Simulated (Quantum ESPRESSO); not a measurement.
Checking a run of Quantum ESPRESSO on a (001) slab of Lu (cut from a parent of space group no. 194; 2 atoms in the cell). The aim is a self-consistent single point with DFT, PBE, plane waves, SSSP 1.1.2 efficiency (PBE) pseudopotentials.

Cell that was meant: a = 3.5321 Å, b = 3.5321 Å, c = 12.7231 Å, α = 90.00°, β = 90.00°, γ = 120.00°.

Part of the input:

```fortran
    nat = 2
    ntyp = 1
    ecutwfc = 50
    occupations = 'smearing'
    smearing = 'fermi-dirac'
    degauss = 0.0073499
/
```

Output, abridged:

```
     Message from routine setup:
     using ibrav=0 with symmetry is DISCOURAGED, use correct ibrav instead
     G-vector sticks info
   [... lines left out ...]
        k(    1) = (   0.0000000   0.0000000   0.0000000), wk =   0.0165289
        k(    2) = (   0.0000000   0.1049728   0.0000000), wk =   0.0991736
        k(    3) = (   0.0000000   0.2099456   0.0000000), wk =   0.0991736
   [... 13 lines left out ...]

     Dense  grid:    44137 G-vectors     FFT dimensions: (  32,  32, 120)

     Initial potential from superposition of free atoms

     starting charge      49.9925, renormalised to      50.0000

     negative rho (up, down):  6.190E-05 0.000E+00
     Self-consistent Calculation

     iteration #  1     ecut=    50.00 Ry     beta= 0.40

---- Real-time Memory Report at c_bands before calling an iterative solver
           441 MiB given to the printing process from OS
            93 MiB allocation reported by mallinfo(arena+hblkhd)
------------------

     Threshold (ethr) on eigenvalues was too large:
     Diagonalizing with lowered threshold

---- Real-time Memory Report at c_bands before calling an iterative solver
           492 MiB given to the printing process from OS
   [... lines left out ...]

---- Real-time Memory Report at c_bands before calling an iterative solver
           514 MiB given to the printing process from OS
           124 MiB allocation reported by mallinfo(arena+hblkhd)
------------------

     total energy              =   -2160.22854312 Ry
     estimated scf accuracy    <          2.5E-10 Ry

     iteration # 16     ecut=    50.00 Ry     beta= 0.40

---- Real-time Memory Report at c_bands before calling an iterative solver
           514 MiB given to the printing process from OS
           124 MiB allocation reported by mallinfo(arena+hblkhd)
------------------
     End of self-consistent calculation

     the Fermi energy is     4.3884 ev

!    total energy              =   -2160.22854312 Ry
     estimated scf accuracy    <          1.3E-11 Ry
     smearing contrib. (-TS)   =      -0.01179163 Ry
     internal energy E=F+TS    =   -2160.21675148 Ry

      -> PAW hartree energy AE =     981.84228220 Ry
      -> PAW hartree energy PS =    -845.19826681 Ry
      -> PAW xc energy AE      =   -1198.62144469 Ry
      -> PAW xc energy PS      =      80.00858662 Ry
      -> total E_H with PAW    =    1106.74936316 Ry
      -> total E_XC with PAW   =   -1201.11475920 Ry

     convergence has been achieved in  16 iterations

     Forces acting on atoms (cartesian axes, Ry/au):

   [... lines left out ...]

     Total force =     0.017335     Total SCF correction =     0.000079

          total   stress  (Ry/bohr**3)                   (kbar)     P=      -13.03
  -0.00009877   0.00000000   0.00000000          -14.53        0.00        0.00
   0.00000000  -0.00009877  -0.00000000            0.00      -14.53       -0.00
   0.00000000  -0.00000000  -0.00006828            0.00       -0.00      -10.04

   JOB DONE.
```

Q: Can these results be used? Check the input.

A: The run is not sound. The fault is a density cutoff or grid that is too coarse. The charge density holds wave vectors up to twice those of the orbitals (four times the energy cutoff), and augmentation charges need more still. To fix it, restore the density cutoff. The run converged in 16 iterations without an error; against the sound input the free energy goes down by 2.3 meV/atom and the largest force hardly changes (0.313 to 0.315 eV/Å).

The sound input it was made from differs as follows (other fixes are possible):
```diff
+    ecutrho = 400
```

With that input, the run converged in 16 iterations: free energy E − TS -29391.4020 eV; Fermi level (on the code's own zero) 4.40 eV; pressure averaged over the cell with its vacuum -1.36 GPa; largest force (vector length) 0.313 eV/Å (DFT, PBE, plane waves, SSSP 1.1.2 efficiency (PBE) pseudopotentials).

On the sound input: the starting cell comes from a database of computed structures (which also holds hypothetical and non-ambient phases and stackings), without a prior relaxation at this level. The slab is cut from that crystal, and its faces are unrelaxed. Its lattice was rescaled in the plane by a random factor within 2.5 % of one.
